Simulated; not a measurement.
The parent structure is GaN in the wurtzite structure (space group P6_3mc, No. 186).

```xyz
4
Lattice="3.1827 0.0000 0.0000 -1.5914 2.7563 0.0000 0.0000 0.0000 5.1857" Properties=species:S:1:pos:R:3 pbc="T T T"
Ga     1.5914     0.9188     0.0047
Ga     0.0000     1.8375     2.5975
N      1.5914     0.9188     3.2374
N      0.0000     1.8375     0.6446
```

Levels (PAW, earlier PAW set): PBEsol (420 eV, scalar-relativistic without spin-orbit coupling); HSE06 (420 eV, scalar-relativistic without spin-orbit coupling).

Its gap is 1.88 eV with PBEsol and 3.19 eV with HSE06.

It is then changed as follows: full substitution Ga → As, then cell and atoms are relaxed.

With PBEsol the gap becomes 0.39 eV.

### Question
If the HSE06 correction stayed the same, what would the HSE06 gap be, and what does the HSE06 run give?

### Answer
A rigid correction of +1.31 eV gives 1.70 eV. The HSE06 run gives 0.85 eV, so the correction itself changes by -0.85 eV.

Single points use the geometry relaxed with PBEsol. The hybrid gap comes from the SCF mesh plus the semilocal run's edge points and a few special points and is an upper bound. Stability against distortions was not tested. As relaxed here, AsN is a hypothetical phase, not in the database extracts checked. AsN changed shape or symmetry markedly on relaxing and may have left the parent's structure type.
